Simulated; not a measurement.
Reference: BeSe (F-43m), PBEsol with spin-orbit coupling, rigid bands (plane waves, PAW); axes and stresses refer to this cell.

```
BeSe
1.0
    0.00000     2.56432     2.56432
    2.56432     0.00000     2.56432
    2.56432     2.56432     0.00000
Be Se
1 1
Direct
  0.00000   0.00000   0.00000
  0.25000   0.25000   0.25000
```

The Seebeck coefficient, p-type 1e19 cm⁻³ is 290 μV/K and the Seebeck coefficient, n-type 1e19 cm⁻³ comes out as -271 μV/K. The electron conductivity mass is 0.35 mₑ.

Change: functional PBE, cell relaxed with it. What happens to Seebeck coefficient, p-type 1e19 cm⁻³, Seebeck coefficient, n-type 1e19 cm⁻³, electron conductivity mass?

Seebeck coefficient, p-type 1e19 cm⁻³ moves little, to 295 μV/K; Seebeck coefficient, n-type 1e19 cm⁻³ moves little, to -277 μV/K; electron conductivity mass moves little, to 0.36 mₑ.

Change: hydrostatic pressure 2 GPa. What happens to Seebeck coefficient, p-type 1e19 cm⁻³, Seebeck coefficient, n-type 1e19 cm⁻³, electron conductivity mass?

Seebeck coefficient, p-type 1e19 cm⁻³ moves little, to 287 μV/K; Seebeck coefficient, n-type 1e19 cm⁻³ moves little, to -270 μV/K; electron conductivity mass moves little, to 0.34 mₑ.

Change: hydrostatic pressure 5 GPa. What happens to Seebeck coefficient, p-type 1e19 cm⁻³, Seebeck coefficient, n-type 1e19 cm⁻³, electron conductivity mass?

Seebeck coefficient, p-type 1e19 cm⁻³ moves little, to 284 μV/K; Seebeck coefficient, n-type 1e19 cm⁻³ moves little, to -267 μV/K; electron conductivity mass moves little, to 0.34 mₑ.

Change: uniaxial stress zz = 2 GPa (compression positive). What happens to Seebeck coefficient, p-type 1e19 cm⁻³, Seebeck coefficient, n-type 1e19 cm⁻³, electron conductivity mass?

Seebeck coefficient, p-type 1e19 cm⁻³ falls to 236 μV/K; Seebeck coefficient, n-type 1e19 cm⁻³ shrinks in size to -188 μV/K; electron conductivity mass moves little, to 0.36 mₑ.

Masses are for dilute carriers at 300 K, harmonic means over directions unless an axis is named. Seebeck coefficients are for the stated density at 300 K, with one relaxation time for all states and whether or not that doping can be reached. Stresses and pressures are the targets of the relaxation.  The structure type is held under load, also where the real crystal would transform.
